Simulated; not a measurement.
An ideal cubic perovskite cell is held by its symmetry; such compounds can tilt or shift off centre at room temperature. The starting structures come from a database of crystals and need not be the phases stable at ambient conditions.

 Where the default PAW files enter, the runs use the earlier of the program's two default sets.

Given:

```
CsSnBr3
1.0
    5.83901     0.00000     0.00000
    0.00000     8.25761     0.00000
    0.00000     4.12880     4.12880
Cs Sn Br
1 1 3
Cartesian
  0.00000   0.00000   0.00000
  2.91951   4.12880   0.00000
  2.91951   6.19321   2.06440
  2.91951   2.06440   2.06440
  0.00000   4.12880   0.00000
```

Space group of this cell: Pm-3m, cubic perovskite. The cell is taken as given; by PBEsol its mean pressure is -0.8 GPa.

Computed with PBEsol (plane waves, PAW).

The current runs along the normal of the first two printed vectors; no spin-orbit coupling. Scaled by the factor s: the length along the current (ions clamped). The meshes follow the cell: 6×8×8 and 6×4 across at s = 0.97, 8×8×8 and 6×4 across at s = 1.00, 6×8×8 and 6×4 across at s = 1.03.

```
s     mean pressure (GPa)  slowest mid-gap decay constant κ (1/Å)
----  -------------------  --------------------------------------
0.97                 -0.2                                       ?
1.00                 -0.8                                   0.035
1.03                 -1.3                                   0.047
```

Take the slope of the slowest mid-gap decay constant κ against ln s from the two given rows, extrapolate to s = 0.97, and say what the run there gives.

Slope = (0.047 − 0.035) / ln 1.03 = 0.406 1/Å. The line gives 0.035 + (0.406) × ln 0.97 = 0.023 1/Å. The run gives 0.020 1/Å, 0.003 1/Å under the line, 21 % of the predicted step.
